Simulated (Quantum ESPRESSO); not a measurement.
## A self-consistent single point of MgH2 (P4_2/mnm, 6 atoms in the cell) with Quantum ESPRESSO

Computed with LDA (PZ), GBRV 1.5 ultrasoft (LDA) pseudopotentials (plane waves; Quantum ESPRESSO 7.5).

This input was run:

```fortran
&CONTROL
  calculation = 'scf'
  prefix = 'scf'
  outdir = './tmp'
  pseudo_dir = './'
  tprnfor = .true.
  tstress = .true.
/
&SYSTEM
  ibrav = 0
  nat = 6
  ntyp = 2
  ecutwfc = 40
  ecutrho = 200
  occupations = 'fixed'
  nbnd = 16
/
&ELECTRONS
  conv_thr = 1.0d-9
  mixing_beta = 0.3
/
ATOMIC_SPECIES
Mg    24.3050  mg_lda_v1.4.uspp.F.UPF
H      1.0080  h_lda_v1.4.uspp.F.UPF
ATOMIC_POSITIONS {crystal}
Mg    0.5000000000    0.5000000000    0.5000000000
Mg    0.0000000000    0.0000000000    0.0000000000
H     0.6955700000    0.6955700000    0.0000000000
H     0.3044300000    0.3044300000    0.0000000000
H     0.8044300000    0.1955700000    0.5000000000
H     0.1955700000    0.8044300000    0.5000000000
K_POINTS {automatic}
8 8 11  0 0 0
CELL_PARAMETERS {angstrom}
   4.4193880000     0.0000000000     0.0000000000
   0.0000000000     4.4193880000     0.0000000000
   0.0000000000     0.0000000000     2.9542350000
```

The program printed (abridged):

```
     Message from routine setup:
     using ibrav=0 with symmetry is DISCOURAGED, use correct ibrav instead
     G-vector sticks info
     --------------------
     sticks:   dense  smooth     PW     G-vecs:    dense   smooth      PW
     Sum        1109     885    277                18645    13363    2321

     bravais-lattice index     =            0
     lattice parameter (alat)  =       8.3514  a.u.
     unit-cell volume          =     389.3731 (a.u.)^3
     number of atoms/cell      =            6
     number of atomic types    =            2
     number of electrons       =        24.00
     number of Kohn-Sham states=           16
     kinetic-energy cutoff     =      40.0000  Ry
     charge density cutoff     =     200.0000  Ry
     scf convergence threshold =      1.0E-09
     mixing beta               =       0.3000
     number of iterations used =            8  plain     mixing
     Exchange-correlation=  SLA  PZ   NOGX NOGC
                           (   1   1   0   0   0   0   0)

     crystal axes: (cart. coord. in units of alat)
               a(1) = (   1.000000   0.000000   0.000000 )
               a(2) = (   0.000000   1.000000   0.000000 )
               a(3) = (   0.000000   0.000000   0.668472 )

     reciprocal axes: (cart. coord. in units 2 pi/alat)
               b(1) = (  1.000000  0.000000  0.000000 )
               b(2) = (  0.000000  1.000000  0.000000 )
               b(3) = (  0.000000  0.000000  1.495950 )

     ./mg_lda_v1.4.uspp.F.UPF
     Pseudo is Ultrasoft, Zval = 10.0
     Using radial grid of  821 points,  7 beta functions with:
     Q(r) pseudized with  8 coefficients,  rinner =    1.200   1.200   1.200
                                                       1.200   1.200

     ./h_lda_v1.4.uspp.F.UPF
     Pseudo is Ultrasoft, Zval =  1.0
     Using radial grid of  615 points,  2 beta functions with:
     Q(r) pseudized with  8 coefficients,  rinner =    0.700

     atomic species   valence    mass     pseudopotential
     Mg               10.00    24.30500     Mg( 1.00)
     H                 1.00     1.00800     H ( 1.00)

     16 Sym. Ops., with inversion, found ( 8 have fractional translation)

   Cartesian axes

     site n.     atom                  positions (alat units)
         1        Mg     tau(   1) = (   0.5000000   0.5000000   0.3342358  )
         2        Mg     tau(   2) = (   0.0000000   0.0000000   0.0000000  )
         3        H      tau(   3) = (   0.6955700   0.6955700   0.0000000  )
         4        H      tau(   4) = (   0.3044300   0.3044300   0.0000000  )
         5        H      tau(   5) = (   0.8044300   0.1955700   0.3342358  )
         6        H      tau(   6) = (   0.1955700   0.8044300   0.3342358  )

     number of k points=    90
                       cart. coord. in units 2pi/alat
        k(    1) = (   0.0000000   0.0000000   0.0000000), wk =   0.0028409
        k(    2) = (   0.0000000   0.0000000   0.1359955), wk =   0.0056818
        k(    3) = (   0.0000000   0.0000000   0.2719909), wk =   0.0056818
   [... 87 lines left out ...]

     Dense  grid:    18645 G-vectors     FFT dimensions: (  40,  40,  30)

     Smooth grid:    13363 G-vectors     FFT dimensions: (  36,  36,  24)

     Initial potential from superposition of free atoms

     starting charge      23.3996, renormalised to      24.0000

     Self-consistent Calculation

     iteration #  1     ecut=    40.00 Ry     beta= 0.30
     Davidson diagonalization with overlap
     ethr =  1.00E-02,  avg # of iterations =  5.3

     total energy              =    -254.87148574 Ry
     estimated scf accuracy    <       0.54483545 Ry

     iteration #  2     ecut=    40.00 Ry     beta= 0.30
     Davidson diagonalization with overlap
     ethr =  2.27E-03,  avg # of iterations =  1.1

     total energy              =    -254.78378443 Ry
     estimated scf accuracy    <       0.16814501 Ry

     iteration #  3     ecut=    40.00 Ry     beta= 0.30
     Davidson diagonalization with overlap
     ethr =  7.01E-04,  avg # of iterations =  2.2

     total energy              =    -254.80969379 Ry
     estimated scf accuracy    <       0.00311008 Ry

   [... 4 blocks of this kind left out ...]

     iteration #  8     ecut=    40.00 Ry     beta= 0.30
     Davidson diagonalization with overlap
     ethr =  9.74E-10,  avg # of iterations =  2.0

     total energy              =    -254.80987790 Ry
     estimated scf accuracy    <          3.7E-09 Ry

     iteration #  9     ecut=    40.00 Ry     beta= 0.30
     Davidson diagonalization with overlap
     ethr =  1.56E-11,  avg # of iterations =  2.0

     End of self-consistent calculation

          k = 0.0000 0.0000 0.0000 (  1679 PWs)   bands (ev):

   -70.8544 -70.8530 -38.3047 -38.3047 -38.2874 -38.2874 -38.2719 -38.2685
    -4.9333   0.4019   0.4019   1.4894   6.2973   6.9770  11.1295  11.1295

          k = 0.0000 0.0000 0.1360 (  1651 PWs)   bands (ev):

   -70.8541 -70.8528 -38.3042 -38.3042 -38.2872 -38.2872 -38.2754 -38.2721
    -4.8021   0.4906   0.4906   1.4977   6.4391   7.0353  11.2077  11.4219

   [... 88 blocks of this kind left out ...]

     highest occupied, lowest unoccupied level (ev):     1.9494    5.5208

!    total energy              =    -254.80987790 Ry
     estimated scf accuracy    <          8.4E-11 Ry

     The total energy is the sum of the following terms:
     one-electron contribution =    -217.03936484 Ry
     hartree contribution      =     104.58733161 Ry
     xc contribution           =     -35.72591137 Ry
     ewald contribution        =    -106.63193331 Ry

     convergence has been achieved in   9 iterations

     Forces acting on atoms (cartesian axes, Ry/au):

     atom    1 type  1   force =     0.00000000    0.00000000   -0.00000000
     atom    2 type  1   force =     0.00000000    0.00000000    0.00000000
     atom    3 type  2   force =     0.00040838    0.00040838   -0.00000000
     atom    4 type  2   force =    -0.00040838   -0.00040838   -0.00000000
     atom    5 type  2   force =    -0.00040838    0.00040838    0.00000000
     atom    6 type  2   force =     0.00040838   -0.00040838    0.00000000

     Total force =     0.001155     Total SCF correction =     0.000000

          total   stress  (Ry/bohr**3)                   (kbar)     P=        6.83
   0.00003111   0.00000000   0.00000000            4.58        0.00        0.00
   0.00000000   0.00003111   0.00000000            0.00        4.58        0.00
   0.00000000   0.00000000   0.00007701            0.00        0.00       11.33

   JOB DONE.
```

The run converged in 9 iterations.

The starting cell comes from a database of computed structures (which also holds hypothetical and non-ambient phases and stackings), without a prior relaxation at this level. Its lattice was rescaled by a random factor within 2.5 % of one.
